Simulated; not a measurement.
End structure of S on the 1x1 (111) surface of fcc Pt, one in a 3x3 cell, started at the site 'top Pt':

```xyz
37
Lattice="8.4216 0.0000 0.0000 -4.2108 7.2934 0.0000 0.0000 0.0000 26.0000" Properties=species:S:1:pos:R:3 pbc="T T T"
Pt     0.0000     1.6207     9.5649
Pt    -1.4036     4.0519     9.5649
Pt    -2.8072     6.4830     9.5649
Pt     2.8072     1.6207     9.5649
Pt     1.4036     4.0519     9.5649
Pt     0.0000     6.4830     9.5649
Pt     5.6144     1.6207     9.5649
Pt     4.2108     4.0519     9.5649
Pt     2.8072     6.4830     9.5649
Pt     1.4036     0.8104    11.8668
Pt     0.0000     3.2415    11.8668
Pt    -1.4036     5.6726    11.8668
Pt     4.2108     0.8104    11.8668
Pt     2.8072     3.2415    11.8668
Pt     1.4036     5.6726    11.8668
Pt     7.0180     0.8104    11.8668
Pt     5.6144     3.2415    11.8668
Pt     4.2108     5.6726    11.8668
Pt     0.0000     0.0090    14.1576
Pt    -1.3958     2.4266    14.1576
Pt    -2.8066     4.8626    14.1270
Pt     2.8060     0.0007    14.1328
Pt     1.3958     2.4266    14.1576
Pt     0.0000     4.8608    14.1328
Pt     5.6157     0.0007    14.1328
Pt     4.2108     2.4304    14.1270
Pt     2.8066     4.8626    14.1270
Pt     0.0000     1.6207    16.4877
Pt    -1.4206     4.0765    16.4384
Pt    -2.7944     6.4560    16.4384
Pt     2.8370     1.6231    16.4384
Pt     1.4206     4.0765    16.4384
Pt     0.0000     6.4830    16.4365
Pt     5.5846     1.6231    16.4384
Pt     4.2108     4.0519    16.4424
Pt     2.7944     6.4560    16.4384
S      0.0000     1.6207    18.6514
```

Model: 37-atom slab, 6.9 Å thick at the start under the adsorbate (thin: gaps and levels are the slab's own), 4x4x1 mesh, Fermi-Dirac 0.1 eV, dipole correction, 18 atoms held, the rest relaxed; held to the start's symmetry, so lower structures may exist; spin-polarised, no spin-orbit, no U, no dispersion correction. At the end it is bonded to Pt. Symmetry keeps S on the top site, which is not its stable one: on Pt(111), S binds much more strongly in the fcc hollow.

A negative adsorption energy means that the adsorbate is more stable on the surface than in its reference.

### Question
Give the adsorption energy against ⅛ S8(g) at the level PBE run with an electronic-structure code.

### Answer
0.24 eV

### Question
What is the computed work function of the top face (PBE)?

### Answer
5.71 eV

### Question
Give the change of the work function at the level PBE.

### Answer
0.031 eV

### Question
What is the computed change of the step from the bottom to the top vacuum level, against the clean slab (PBE)?

### Answer
0.036 eV
